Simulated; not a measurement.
# bcc Mo (0 0 1) on silicon (0 0 1), As on 2 of 5 substrate sites at each interface (film strained to the substrate, started from cuts of the bulks and a machine-learned relaxation)

A periodic stack without vacuum, bcc Mo (0 0 1) on silicon (0 0 1), As on 2 of 5 substrate sites at each interface (film strained to the substrate, started from cuts of the bulks and a machine-learned relaxation): substrate slab Si56As4, film Mo48, surface cells [[-3, -1], [-1, -2]] and [[-2, 2], [-2, -2]], film strained by -3.3 and -3.3 %, outermost planes Si/Si and Mo/Mo as cut, which need not be the usual terminations and can put a slab off its formula.

The start was prepared with a machine-learned potential, and the result is one local minimum, with the in-plane cell held and forces under 0.04 eV/Å; the film can end far from its bulk form.

All values below come from PBE (plane waves to 420 eV, PAW). Scalar-relativistic, without spin–orbit coupling; the runs are not spin-polarised; PBE gaps are too small against experiment. Its k-point mesh 3×3×1, Fermi–Dirac width 0.05 eV.

```
Quantity                                                                                   Result
--------------------------------------------------------------------------------  ---------------
interface area                                                                            74.8 Å²
period                                                                                    25.71 Å
gaps between the outermost planes at the two interfaces                           1.13 and 1.12 Å
Mo–Si contacts across the interfaces within 1.22 times the sum of covalent radii  40, mean 2.65 Å
As–Mo contacts across the interfaces within 1.22 times the sum of covalent radii  17, mean 2.66 Å
hole barrier (PBE)                                                                        0.23 eV
electron barrier (PBE)                                                                    0.38 eV
```

```yaml
crystal:
  lattice:
    - [8.64820, 0.00012, -0.12513]
    - [0.00018, 8.64879, 0.02675]
    - [-0.97495, -2.51368, 25.71618]
  atoms:
    - { symbol: Si, position: [0.79746, 0.57152, 0.08860] }
    - { symbol: Si, position: [0.40040, 0.74358, 0.07693] }
    - { symbol: Si, position: [0.49859, 0.22679, 0.08203] }
    - { symbol: Si, position: [0.16400, 0.38887, 0.07106] }
    - { symbol: Si, position: [0.97240, 0.99346, 0.05282] }
    - { symbol: As, position: [0.64843, 0.71110, 0.02801] }
    - { symbol: As, position: [0.36791, 0.94842, 0.01694] }
    - { symbol: Si, position: [0.39567, 0.43772, 0.02262] }
    - { symbol: Si, position: [0.91343, 0.42724, 0.02078] }
    - { symbol: Si, position: [0.67320, 0.17381, 0.01956] }
    - { symbol: Si, position: [0.88752, 0.30932, 0.17768] }
    - { symbol: Si, position: [0.47630, 0.52648, 0.18649] }
    - { symbol: Si, position: [0.69093, 0.91960, 0.17770] }
    - { symbol: Si, position: [0.27796, 0.11253, 0.17877] }
    - { symbol: Si, position: [0.08117, 0.73142, 0.18048] }
    - { symbol: Si, position: [0.66198, 0.40413, 0.13522] }
    - { symbol: Si, position: [0.26650, 0.59440, 0.13074] }
    - { symbol: Si, position: [0.47238, 0.99391, 0.12648] }
    - { symbol: Si, position: [0.07434, 0.18797, 0.11972] }
    - { symbol: Si, position: [0.89041, 0.82535, 0.12097] }
    - { symbol: Si, position: [0.79989, 0.64787, 0.28597] }
    - { symbol: Si, position: [0.40204, 0.85379, 0.28871] }
    - { symbol: Si, position: [0.60173, 0.24777, 0.28546] }
    - { symbol: Si, position: [0.19405, 0.44906, 0.28435] }
    - { symbol: Si, position: [0.99942, 0.04725, 0.28836] }
    - { symbol: Si, position: [0.59312, 0.74262, 0.23452] }
    - { symbol: Si, position: [0.19305, 0.93751, 0.23585] }
    - { symbol: Si, position: [0.38807, 0.32790, 0.23355] }
    - { symbol: Si, position: [0.98689, 0.53445, 0.22979] }
    - { symbol: Si, position: [0.79613, 0.13101, 0.23324] }
    - { symbol: Si, position: [0.91781, 0.37943, 0.39368] }
    - { symbol: Si, position: [0.51399, 0.57504, 0.39094] }
    - { symbol: Si, position: [0.71906, 0.98314, 0.39402] }
    - { symbol: Si, position: [0.31618, 0.18548, 0.39150] }
    - { symbol: Si, position: [0.11392, 0.77357, 0.39433] }
    - { symbol: Si, position: [0.70936, 0.46238, 0.33920] }
    - { symbol: Si, position: [0.30438, 0.66115, 0.33886] }
    - { symbol: Si, position: [0.51190, 0.06940, 0.34070] }
    - { symbol: Si, position: [0.10558, 0.26699, 0.33906] }
    - { symbol: Si, position: [0.90770, 0.86050, 0.34077] }
    - { symbol: Si, position: [0.80926, 0.70034, 0.49584] }
    - { symbol: Si, position: [0.42231, 0.90806, 0.49661] }
    - { symbol: Si, position: [0.63389, 0.30624, 0.50007] }
    - { symbol: Si, position: [0.24044, 0.50326, 0.50347] }
    - { symbol: Si, position: [0.04997, 0.11585, 0.50094] }
    - { symbol: Si, position: [0.61288, 0.79567, 0.44230] }
    - { symbol: Si, position: [0.22281, 0.99713, 0.44240] }
    - { symbol: Si, position: [0.42577, 0.39459, 0.44667] }
    - { symbol: Si, position: [0.02378, 0.58935, 0.44992] }
    - { symbol: Si, position: [0.83300, 0.19627, 0.44865] }
    - { symbol: As, position: [0.95186, 0.44703, 0.58191] }
    - { symbol: As, position: [0.58600, 0.81885, 0.59851] }
    - { symbol: Si, position: [0.82552, 0.09105, 0.60310] }
    - { symbol: Si, position: [0.56674, 0.32934, 0.60924] }
    - { symbol: Si, position: [0.09661, 0.80662, 0.60603] }
    - { symbol: Si, position: [0.70482, 0.53406, 0.55566] }
    - { symbol: Si, position: [0.32270, 0.73750, 0.55464] }
    - { symbol: Si, position: [0.57387, 0.09484, 0.55034] }
    - { symbol: Si, position: [0.18406, 0.31164, 0.56136] }
    - { symbol: Si, position: [0.93839, 0.91160, 0.54259] }
    - { symbol: Mo, position: [0.60230, 0.85332, 0.71835] }
    - { symbol: Mo, position: [0.10101, 0.85339, 0.71755] }
    - { symbol: Mo, position: [0.35355, 0.60041, 0.71736] }
    - { symbol: Mo, position: [0.59821, 0.35350, 0.71923] }
    - { symbol: Mo, position: [0.84929, 0.60463, 0.71790] }
    - { symbol: Mo, position: [0.10159, 0.35156, 0.72063] }
    - { symbol: Mo, position: [0.35098, 0.10116, 0.71748] }
    - { symbol: Mo, position: [0.85152, 0.10194, 0.71728] }
    - { symbol: Mo, position: [0.60027, 0.58609, 0.65303] }
    - { symbol: Mo, position: [0.08864, 0.58407, 0.66030] }
    - { symbol: Mo, position: [0.32288, 0.32799, 0.65577] }
    - { symbol: Mo, position: [0.58885, 0.08628, 0.65496] }
    - { symbol: Mo, position: [0.83914, 0.33533, 0.65958] }
    - { symbol: Mo, position: [0.09615, 0.08663, 0.65637] }
    - { symbol: Mo, position: [0.34597, 0.82845, 0.65567] }
    - { symbol: Mo, position: [0.84260, 0.84182, 0.65443] }
    - { symbol: Mo, position: [0.62018, 0.88807, 0.84244] }
    - { symbol: Mo, position: [0.12039, 0.88732, 0.84229] }
    - { symbol: Mo, position: [0.37028, 0.63829, 0.84328] }
    - { symbol: Mo, position: [0.62036, 0.38800, 0.84393] }
    - { symbol: Mo, position: [0.87003, 0.63637, 0.84233] }
    - { symbol: Mo, position: [0.12133, 0.38774, 0.84413] }
    - { symbol: Mo, position: [0.37015, 0.13753, 0.84308] }
    - { symbol: Mo, position: [0.87015, 0.13857, 0.84281] }
    - { symbol: Mo, position: [0.61038, 0.62064, 0.78207] }
    - { symbol: Mo, position: [0.11119, 0.62030, 0.78272] }
    - { symbol: Mo, position: [0.36100, 0.37048, 0.78262] }
    - { symbol: Mo, position: [0.61033, 0.12057, 0.78220] }
    - { symbol: Mo, position: [0.86065, 0.37084, 0.78306] }
    - { symbol: Mo, position: [0.11123, 0.12018, 0.78223] }
    - { symbol: Mo, position: [0.36102, 0.86985, 0.78147] }
    - { symbol: Mo, position: [0.86096, 0.87097, 0.78100] }
    - { symbol: Mo, position: [0.63662, 0.91724, 0.96632] }
    - { symbol: Mo, position: [0.11452, 0.91831, 0.96843] }
    - { symbol: Mo, position: [0.39118, 0.67254, 0.97255] }
    - { symbol: Mo, position: [0.64130, 0.43064, 0.97335] }
    - { symbol: Mo, position: [0.89585, 0.67279, 0.96661] }
    - { symbol: Mo, position: [0.14392, 0.41978, 0.97030] }
    - { symbol: Mo, position: [0.39675, 0.17825, 0.96872] }
    - { symbol: Mo, position: [0.89640, 0.16317, 0.96827] }
    - { symbol: Mo, position: [0.63128, 0.65546, 0.90721] }
    - { symbol: Mo, position: [0.13041, 0.65399, 0.90699] }
    - { symbol: Mo, position: [0.38271, 0.40729, 0.90729] }
    - { symbol: Mo, position: [0.62998, 0.15645, 0.90770] }
    - { symbol: Mo, position: [0.88069, 0.40627, 0.90829] }
    - { symbol: Mo, position: [0.13201, 0.15553, 0.90697] }
    - { symbol: Mo, position: [0.37718, 0.90519, 0.90653] }
    - { symbol: Mo, position: [0.87825, 0.90362, 0.90382] }
```
